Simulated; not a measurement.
Mg$_{2}$Si (Fm-3m): ε∞ = 15.44, static ε₀ = 23.42, effective LO energy 41.6 meV, hole mass 0.416 mₑ (band masses from r2SCAN with spin-orbit coupling, rigid bands run with cell and atoms relaxed with r2SCAN; dielectric constants and zone-centre modes from the program with PBE on its own relaxed cell).

Question: Work out the Fröhlich coupling α = (1/ε∞ − 1/ε₀) √(m Ry/ħω_LO) and what it means for transport at 300 K.

Answer: 1/ε∞ − 1/ε₀ = 0.0221 and √(m × 13.606 eV/ħω) = 11.7, so α = 0.258; in weak coupling the polaron mass is about m(1 + α/6). By the iterated Boltzmann equation for weak coupling, the polar-phonon-limited mobility is 490 cm²/(V·s) at 300 K (1300 at 200 K, 300 at 400 K).

Model: isotropic Fröhlich coupling of one parabolic band to one effective longitudinal optical (LO) phonon, from the dielectric constants and phonon modes at the zone centre, chosen so that α equals the sum over the polar modes. Acoustic, nonpolar, intervalley and impurity scattering are left out, and they lower the mobility further; with several valleys or bands the averaged mass is a rough stand-in. Semilocal functionals tend to overestimate ε∞, which makes α low and the mobility high.
